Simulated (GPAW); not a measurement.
GPAW is run on a sheet of HfGeSe (6 atoms in the cell), and the run fails. The aim is a self-consistent single point with DFT PBEsol, plane waves, GPAW PAW datasets PBEsol (made by gpaw-setup).

Cell that was meant: a = 4.7445 Å, b = 4.7445 Å, c = 19.8602 Å, α = 90.00°, β = 90.00°, γ = 90.00°.

Part of the input:

```python

calc = GPAW(mode={'name': 'pw', 'ecut': 450},
            xc='PBEsol',
            setups={'Hf': 'sv'},
            kpts=(3, 3, 1),
            occupations={'name': 'fermi-dirac', 'width': 0.136},
            nbands=-12,
```

Log, with long lists cut:

```
Input parameters:
  convergence: {forces: 0.001}
  kpts: [3 3 1]
  maxiter: 100
  mode: {ecut: 450,
         name: pw}
  nbands: -12
  occupations: {name: fermi-dirac,
                width: 0.136}
  setups: {Hf: sv}
  symmetry: {symmorphic: False,
             tolerance: 0.0005}
  xc: PBEsol

Traceback (most recent call last):
   [... frames left out ...]
FileNotFoundError: Could not find required PAW dataset file "Hf.sv.PBEsol".

You need to set the GPAW_SETUP_PATH environment variable to point to
the directories where PAW dataset and basis files are stored.  See
https://gpaw.readthedocs.io/install.html#install-paw-datasets
for details.
```

**Question.** Read the log: what does the program object to, and what is the fix?

**Answer.** The fault is a potential or basis that cannot be found. The input names a file or set that is not where the program looks, or that does not exist under that name. To fix it, correct the name or place the file. The program stopped before any SCF iteration.

The sound input it was made from differs as follows (other fixes are possible):
```diff
-            setups={'Hf': 'sv'},
```

With that input, the run converged in 24 iterations: free energy E − TS (from the program's reference atoms) -29.7853 eV; Fermi level (on the code's own zero) -1.48 eV; pressure averaged over the cell with its vacuum -5.98 GPa; largest force (vector length) 1.010 eV/Å (DFT PBEsol, plane waves, GPAW PAW datasets PBEsol (made by gpaw-setup)).

On the sound input: the starting cell was generated: these elements placed on a structure prototype, without a prior relaxation; it need not be a known phase or ordering of this composition. Spin-orbit coupling is off. Forces in this geometry exceed 1 eV/Å. Without a gap this mesh is coarse (it stands for a supercell whose shortest in-plane vector is 14 Å).
